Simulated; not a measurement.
Density of states of monolayer SnO in a hypothetical GeS-type structure (Pmn2₁, not the known litharge-type layer) below the valence band maximum, the program with HSE06, rigid bands; cell area 16.90 Å².

(energy from edge (eV), 10⁻³ states/eV/cell): (0.006, 1900); (0.031, 1910); (0.056, 1930); (0.081, 2010); (0.106, 2050); (0.131, 2160); (0.156, 2150); (0.181, 2280); (0.206, 2260); (0.231, 2390); (0.256, 2470); (0.281, 2580); (0.319, 2880); (0.344, 3100); (0.369, 3970); (0.394, 3360); (0.419, 2980); (0.444, 2850); (0.469, 2620); (0.494, 2610); (0.519, 2560); (0.544, 2580); (0.569, 2640); (0.594, 2660)

### Question
What effective density of states at 300 K does this give (∫ g(E) exp(−E/k_BT) dE, both spins, divided by the cell's size)?

### Answer
3.0e13 cm⁻².

Spin-orbit coupling is left out; where it splits the top of the valence band, N_v and the p-type Seebeck coefficient come out somewhat high without it. Geometry: cell and atoms relaxed with PBE.
